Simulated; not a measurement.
```
Ge
1.0
    4.06292     0.00000     0.00000
   -2.03146     3.51859     0.00000
    0.00000     0.00000    30.04938
Ge
18
Direct
  0.00000   0.00000   0.00007
  0.00000   0.00000   0.08357
  0.66667   0.33333   0.11139
  0.66667   0.33333   0.19416
  0.33333   0.66667   0.22198
  0.33333   0.66667   0.30548
  0.66667   0.33333   0.33341
  0.66667   0.33333   0.41691
  0.33333   0.66667   0.44473
  0.33333   0.66667   0.52750
  0.00000   0.00000   0.55532
  0.00000   0.00000   0.63881
  0.33333   0.66667   0.66674
  0.33333   0.66667   0.75024
  0.00000   0.00000   0.77806
  0.00000   0.00000   0.86083
  0.66667   0.33333   0.88865
  0.66667   0.33333   0.97215
```

These are PBE (plane waves to 420 eV, PAW) values and carry that method's errors. Spin–orbit coupling is left out; PBE gaps are too small against experiment. Its k-point mesh 12×12×2, Fermi–Dirac width 0.01 eV.

Q: Which polytype is this, and how does it compare with the cubic form?

A: Ge 9R (hch), stacking ACBCBABAC, hexagonality 67 %, space group R-3m (a stacking that need not occur in nature); +11.5 meV/atom against 3C, layer spacing over a = 0.8218 (ideal 0.8165), PBE gap 0.00 eV.
